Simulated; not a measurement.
**How the band gap of BeSnN₂ (model structure, started from the GaCuO2 type, R-3m, No. 166, 4 atoms in the cell) moves with the method**

No measured value is used here.

```json
[
 {"level (code)": "LDA", "value (eV)": "1.38"},
 {"level (code)": "PBE+SOC", "value (eV)": "1.40 (indirect)"},
 {"level (code)": "PBEsol+SOC", "value (eV)": "1.33 (indirect)"},
 {"level (code)": "r²SCAN+SOC", "value (eV)": "1.80 (indirect)"},
 {"level (code)": "HSE06", "value (eV)": "2.42"},
 {"level (code)": "G0W0@HSE06+SOC", "value (eV)": "2.87"},
 {"level (code)": "G0W0@PBEsol+SOC", "value (eV)": "2.33"}
]
```

Computed values are for a static lattice. Levels without +SOC have no spin–orbit coupling; where heavier elements are present it shifts gaps, mostly down, and can invert bands.  LDA, PBE+SOC, PBEsol+SOC, r²SCAN+SOC: the gap is read on the k mesh or supercell of the run alone and can be too large. HSE06: the gap is read on a 10×10×10 k mesh and can be too large. G0W0@HSE06+SOC, G0W0@PBEsol+SOC: filled d or f shells below the valence bands can shift G0W0 gaps through exchange with them, which wasn't tested here. G0W0@HSE06+SOC: GW on a hybrid start was not checked against another program. G0W0@HSE06+SOC, G0W0@PBEsol+SOC: the correction to the complete basis was taken at k points off the band edges. G0W0@HSE06+SOC, G0W0@PBEsol+SOC: spin–orbit coupling enters as the shift of the gap found with a semilocal functional. Values are at the PBEsol cell. Cutoffs and k meshes differ between the levels. The program's density-functional and Hartree–Fock values are scalar-relativistic unless marked +SOC, with PAW data made under PBE.

A model structure was made by putting elements into a prototype or built by hand; it is no filed structure, need not be a known phase, and can be a saddle point held by its symmetry.

The program is a code for electronic structure.
